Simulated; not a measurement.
The parent structure is CsSnBr3 in the cubic perovskite structure (space group Pm-3m, No. 221; a = 5.829 Å).

Perturbation: full substitution Sn → Ge, then cell and atoms are relaxed.

Levels (PAW): r2SCAN (500 eV, without spin-orbit coupling); HSE06 (420 eV, scalar-relativistic without spin-orbit coupling).

The geometry is relaxed with r2SCAN.

r2SCAN lowest conduction level above the VBM at special points: R 0.71 eV; M 1.22 eV; X 1.62 eV; Γ 3.56 eV

Task: What does HSE06 give at this geometry for the lowest conduction level above the VBM at special points?

Result: The lowest conduction level above the VBM at special points becomes R 1.06 eV; M 1.61 eV; X 2.05 eV; Γ 3.77 eV (r2SCAN: R 0.71 eV; M 1.22 eV; X 1.62 eV; Γ 3.56 eV).

Single points use the geometry relaxed with r2SCAN. HSE06 gaps are upper bounds (no full band path). The levels and masses belong to the bands next to the band gap. No phonon test of stability was made. For CsGeBr3 in this form, whether it has been made was not checked. Many cubic perovskites are stable only at high temperature; tilts and polar distortions were not tested.
